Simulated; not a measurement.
ZnO under load (space group P6_3mc), PBEsol with spin-orbit coupling, rigid bands. Condition of this run: hydrostatic pressure 2 GPa (the target of the relaxation). Band gap 0.70 eV, N_c = 1.42e18 cm⁻³ and N_v = 7.30e19 cm⁻³ at 300 K, conductivity masses along x (a = (3.22, 0.00, 0.00) Å; b = (-1.61, 2.78, 0.00) Å; c = (0.00, 0.00, 5.19) Å) of 0.156 mₑ (electrons) and 1.83 mₑ (holes). Take k_BT = 0.02585 eV.

**Question.** What thermal injection velocity √(2k_BT/πm) limits a ballistic channel along the direction named?

**Answer.** 1.36e7 cm/s for electrons and 3.98e6 cm/s for holes, a ratio of √(m_h/m_e) = 3.43, for dilute carriers.

**Question.** Find the intrinsic carrier density and the intrinsic Fermi level.

**Answer.** n_i = √(N_c N_v) exp(−E_g/2k_BT) = 1.02e19 × exp(−13.54) = 1.3e13 cm⁻³. The level lies (k_BT/2) ln(N_v/N_c) = 51 meV from mid-gap (positive towards the conduction band). Each 0.1 eV added to the gap lowers n_i by a factor of 6.9.

Rigid bands with the computed gap, which PBEsol puts far below the measured one in ZnO, so the real intrinsic density is many orders of magnitude lower; masses take one relaxation time for all states.
